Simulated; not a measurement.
**Response to strain in Ag**

Take Ag in the hcp (Mg type) structure (space group P6_3/mmc, No. 194; relaxed with 0.1 eV smearing) as the base.

```yaml
crystal:
  lattice:
    - [2.86014, 0.00000, 0.00000]
    - [-1.43007, 2.47696, 0.00000]
    - [0.00000, 0.00000, 4.71185]
  atoms:
    - { symbol: Ag, position: [0.33333, 0.66667, 0.25000] }
    - { symbol: Ag, position: [0.66667, 0.33333, 0.75000] }
```

Cartesian axes are those of the cell as printed.

Strains are applied to the cell and any free atomic positions relax; under biaxial strain the out-of-plane vector relaxes too.

All numbers come from Kohn–Sham DFT with the PBEsol functional, run with PAW and 420 eV plane waves, no spin-orbit coupling, earlier PAW set.

Notes on the quantities. pressure: mean of the normal stresses, compression positive.

```tsv
case	pressure	shortest interatomic distance
base	0.0 GPa	2.860 Å
biaxial strain −4.51 %, plane normal [001], relaxed out of plane	9.2 GPa	2.731 Å
biaxial strain −4.38 %, plane normal [001], relaxed out of plane	8.8 GPa	2.735 Å
biaxial strain −3.85 %, plane normal [001], relaxed out of plane	7.4 GPa	2.750 Å
biaxial strain −1.95 %, plane normal [001], relaxed out of plane	3.1 GPa	2.804 Å
isotropic strain −5.71 %	34.2 GPa	2.697 Å
isotropic strain −1.53 %	6.2 GPa	2.816 Å
isotropic strain −0.53 %	2.0 GPa	2.845 Å
uniaxial strain ε_xx = −1.07 %	[?]	[?]
uniaxial strain ε_yy = −3.03 %	4.1 GPa	2.795 Å
```

Problem. What belongs in the blanks?

Solution. 
- uniaxial strain ε_xx = −1.07 %, pressure: 1.3 GPa
- uniaxial strain ε_xx = −1.07 %, shortest interatomic distance: 2.830 Å

Stability against distortions was not tested. This is not the structure that Ag has at room temperature and ambient pressure.
